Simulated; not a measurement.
Worked sum: surface energy of the HfN(100) slab, the mean of its two faces

Consider the surface energy of the HfN(100) slab, the mean of its two faces. Reaction: 4 HfN (rock salt) → cell A.

A: a slab of HfN (rock salt, Fm-3m) cut along (100), 8 atoms, oblique cell of 3.22 × 4.55 Å (10.3 Å²), symmetry P4/nmm, 6.9 Å thick under 16 Å of vacuum, in-plane vectors held at the crystal's; planes from bottom to top: HfN × 4; all atoms within 0.5 Å of the crystal's sites, so no reconstruction; partly filled levels (a metallic host or states in the gap) with PBE; spin state with PBE: run without spin.

Method: PAW, neutral cells at 0 K with nuclei at rest, on structures from PBE. The program runs with its default PAW set. Other levels take these structures. The lattices are those relaxed with PBE, so at other levels the solids can be strained, which adds to the spread. A dispersion term (D3(BJ), or D4 for r2SCAN) was computed beside these levels and is taken off wherever the name lacks it. Spin-orbit coupling is left out.

Total energies of the cells in eV, at zero smearing width. They compare only within one column; the weights balance every element.

| cell | atoms | weight | PBE | LDA |
|---|---|---|---|---|
| A: HfN(100) slab | 8 | +1 | -64432.80373 | -63415.79584 |
| HfN (rock salt) | 2 | −4 | -16108.69107 | -15854.59244 |

PBE: (-64432.80373) − 4 × (-16108.69107) = 1.9605 eV; dividing by 2 × 10.342 Å² and converting at 16.022 J/m² per eV/Å² gives 1.52 J/m².

LDA: (-63415.79584) − 4 × (-15854.59244) = 2.5739 eV; dividing by 2 × 10.342 Å² and converting at 16.022 J/m² per eV/Å² gives 1.99 J/m².
